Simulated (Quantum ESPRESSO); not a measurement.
**Parameter sweep on a (110) slab of Ni3Si (cut from a parent of space group no. 221; 16 atoms in the cell)**

```xyz
16
Lattice="3.5100 0.0000 0.0000 0.0000 4.9639 0.0000 0.0000 0.0000 24.6868" Properties=species:S:1:pos:R:3 pbc="T T T"
Si     0.0000     3.9006     9.2410
Si     0.0000     1.4187    11.7229
Si     0.0000     3.9006    14.2049
Si     0.0000     1.4187    16.6868
Ni     1.7550     2.6596     8.0000
Ni     1.7550     0.1777     8.0000
Ni     0.0000     1.4187     9.2410
Ni     1.7550     0.1777    10.4820
Ni     1.7550     2.6596    10.4820
Ni     0.0000     3.9006    11.7229
Ni     1.7550     2.6596    12.9639
Ni     1.7550     0.1777    12.9639
Ni     0.0000     1.4187    14.2049
Ni     1.7550     0.1777    15.4458
Ni     1.7550     2.6596    15.4458
Ni     0.0000     3.9006    16.6868
```

Base run A: PBE, PSlibrary PAW (PBE) pseudopotentials in Quantum ESPRESSO 7.5, self-consistent single point.

Its settings: ecutwfc = 50 Ry; ecutrho = 300 Ry; occupations = smearing; smearing = methfessel-paxton; degauss = 0.0073499 Ry; mixing_mode = local-TF; potentials = {Si: Si.pbe-n-kjpaw_psl.1.0.0.UPF, Ni: Ni.pbe-n-kjpaw_psl.1.0.0.UPF}; K_POINTS = automatic 5 4 1 0 0 0; conv_thr = 1e-09 Ry; mixing_beta = 0.4.

The starting cell has typed, rounded lattice constants, without a prior relaxation at this level. The slab is cut from that crystal, and its faces are unrelaxed. Spin polarisation is off. The two faces of this cut differ, and no dipole correction was used. In the base run, forces exceed 1 eV/Å. Without a gap this mesh is coarse (it stands for a supercell whose shortest in-plane vector is 18 Å).

ΔF is the free energy per atom less that of run A. 

Run A gave: largest force (eV/Å) 1.194; TS (meV/atom) -0.4.

Runs:
- B: degauss = 0.000146997 Ry
- C: degauss = 0.000734986 Ry
- D: degauss = 0.0018375 Ry
- E: degauss = 0.0036749 Ry
- F: degauss = 0.011025 Ry
- G: degauss = 0.0147 Ry
- H: degauss = 0.02205 Ry
- I: degauss = 0.036749 Ry

### Question
What does run G change against A?

### Answer
The free energy hardly moves (within 1 meV/atom) and the largest force goes from 1.194 to 1.181 eV/Å.

### Question
What does run I change against A?

### Answer
The free energy goes up by 6.5 meV/atom and the largest force hardly changes (1.194 to 1.185 eV/Å).

### Question
What does run H change against A?

### Answer
The free energy rises by 1.9 meV/atom and the largest force goes from 1.194 to 1.174 eV/Å.

```tsv
run	ΔF (meV/atom)	largest force (eV/Å)	TS (meV/atom)
A	0.00	1.194	-0.4
B	0.11	1.192	0.0
C	0.09	1.188	0.0
D	0.05	1.193	0.1
E	-0.01	1.198	0.1
F	0.34	1.190	-1.4
G	0.84	1.181	-2.1
H	1.89	1.174	-3.6
I	6.5	1.185	-17.8
```
